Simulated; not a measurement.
## Lattice constant a of SiS₂ (I-42d, No. 122, 6 atoms in the cell; start mp-7583; a measured phase of this formula has another space group) at several levels of theory

No measured value is used here.

Task: Put these levels in order of the lattice constant a that they give for SiS₂ (I-42d, No. 122, 6 atoms in the cell; start mp-7583; a measured phase of this formula has another space group), smallest first: PBE-D4, r²SCAN, r²SCAN+rVV10.

Result: PBE-D4 (5.396 Å), r²SCAN+rVV10 (5.463 Å), r²SCAN (5.558 Å)

PBE-D4, r²SCAN+rVV10, r²SCAN: the relaxation could not lower the start's symmetry, so the cell can be a saddle point above a distorted one. The program's density-functional and Hartree–Fock values are scalar-relativistic unless marked +SOC, with PAW data made under PBE.

A start named mp-… is a Materials Project structure, which need not be a measured phase.
